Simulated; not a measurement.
A self-consistent single point of CsPbI3 (Pnma, 20 atoms in the cell) with the unnamed code.

Level of theory: PBE, PAW files (plane waves; the unnamed code).

```xyz
20
Lattice="10.8549 0.0000 0.0000 0.0000 4.9402 0.0000 0.0000 0.0000 18.3774" Properties=species:S:1:pos:R:3 pbc="T T T"
Cs     0.8823     3.7052    12.3518
Cs     9.9726     1.2351     6.0256
Cs     4.5452     1.2351     3.1631
Cs     6.3098     3.7052    15.2143
Pb     1.7569     1.2351    17.2604
Pb     9.0981     3.7052     1.1170
Pb     3.6706     3.7052     8.0717
Pb     7.1843     1.2351    10.3057
I      3.6604     3.7052     0.0375
I      7.1945     1.2351    18.3399
I      1.7671     1.2351     9.2262
I      9.0879     3.7052     9.1512
I      0.3177     1.2351     2.0640
I     10.5372     3.7052    16.3134
I      5.1097     3.7052    11.2527
I      5.7452     1.2351     7.1247
I      3.2165     1.2351    14.4687
I      7.6384     3.7052     3.9087
I      2.2109     3.7052     5.2800
I      8.6440     1.2351    13.0974
```

Reference input (self-consistent single point, DFT, PBE, plane waves, PAW files): basis.ecutwfc = 420 eV; kpoints.mp_grid.grid = 2 3 1; hamiltonian.xc = pbe; hamiltonian.pseudopotentials = {kind: paw} (the program's default PAW files); scf.occupations.method = gaussian; scf.occupations.width = 0.05 eV. This run's input differs from it in these lines:

Unnamed-code input:
```diff
@@ -28,3 +28,3 @@
 basis:
-  ecutwfc: 420.0 eV
+  ecutwfc: 295.0 eV
 kpoints:
```

Output (repeated stretches shortened):

```
SCF iter   1: F=—  HF=-160503.486505 eV  |F-HF|=—  |Δ(HF+E_count)|=         —  Δρ=2.15e-2  dr2=2.41e1  ethr=3.10e-3  ⟨swp⟩=11.0  Hψ=3639  notcnv=0  defer=1
all-band conjugate gradients solve this SCF's bands
preconditioner: auto → Resta (q_TF=auto, 2.233 Å⁻¹)
SCF iter   2: F=—  HF=-160496.699875 eV  |F-HF|=—  |Δ(HF+E_count)|=    6.79e0  Δρ=1.01e-2  dr2=3.90e0  ethr=3.10e-3  ⟨swp⟩=3.2  Hψ=1062  notcnv=0  defer=99
   [... lines left out ...]
SCF iter   7: F=—  HF=-160495.095332 eV  |F-HF|=—  |Δ(HF+E_count)|=   3.25e-4  Δρ=3.12e-5  dr2=2.17e-5  ethr=7.69e-8  ⟨swp⟩=2.0  Hψ=1123  notcnv=0  defer=101
SCF iter   8: F=—  HF=-160495.095835 eV  |F-HF|=—  |Δ(HF+E_count)|=   5.03e-4  Δρ=1.14e-5  dr2=2.45e-6  ethr=7.34e-9  ⟨swp⟩=2.0  Hψ=1123  notcnv=0  defer=101
SCF iter   9: F=—  HF=-160495.095839 eV  |F-HF|=—  |Δ(HF+E_count)|=   4.57e-6  Δρ=2.84e-6  dr2=1.35e-7  ethr=8.27e-10  ⟨swp⟩=2.0  Hψ=867  notcnv=0  defer=101
SCF iter  10: F=-160495.095840 eV  HF=-160495.095840 eV  |F-HF|=8.35e-9  |Δ(HF+E_count)|=   3.54e-7  Δρ=7.55e-7  dr2=7.92e-9  ethr=3.38e-11  ⟨swp⟩=18.0  Hψ=4817  notcnv=0
SCF 1 converged in 10 iterations: F = -160495.095840 eV  dr2 = 7.92e-9
Free energy (F): -160495.095840 eV
Internal energy: -160495.095840 eV  (E = F + TS)
E sigma→0 (E₀):  -160495.095840 eV
Fermi energy:    4.797179 eV
--- Forces (eV/Å), atoms counted from 1 ---
  atom   1  Cs    -0.01429467     0.00000000     0.01025922
  atom   2  Cs     0.01429467     0.00000000    -0.01025922
  atom   3  Cs     0.01429467     0.00000000     0.01025922
  atom   4  Cs    -0.01429467     0.00000000    -0.01025922
  atom   5  Pb     0.04055983     0.00000000    -0.05071353
  atom   6  Pb    -0.04055983     0.00000000     0.05071353
  atom   7  Pb    -0.04055983     0.00000000    -0.05071353
  atom   8  Pb     0.04055983     0.00000000     0.05071353
  atom   9  I     -0.12262920    -0.00000000    -0.07730459
   [... lines left out ...]
  atom  20  I     -0.06713162     0.00000000    -0.13374669
--- Stress (GPa, compression-positive) ---
       -0.459802       0.000000       0.000000
        0.000000      -0.490328       0.000000
        0.000000       0.000000      -0.542074
  P = ⅓ Tr σ = -0.4974 GPa (-4.974 kbar)
  The stress holds the Pulay correction. Without it, at fixed plane waves, as pw.x and ABINIT print it: P = -2.2549 GPa
```

The run converged in 10 iterations. Against the reference run the free energy rises by 49.9 meV/atom, the pressure hardly changes (-0.49 to -0.50 GPa), the largest force hardly changes (0.195 to 0.193 eV/Å) and the gap on the mesh moves little (2.546 to 2.548 eV).

The starting cell comes from a database of computed structures (which also holds hypothetical and non-ambient phases and stackings), without a prior relaxation at this level. Its lattice was rescaled by a random factor within 2.5 % of one. Spin-orbit coupling is off. The unnamed code's pressure includes its estimate of the finite-basis (Pulay) stress. Without the estimate this run gives -2.25 GPa. The cutoff lies below the one recommended for these files.

Cost on one core of a shared machine: roughly 30 s.
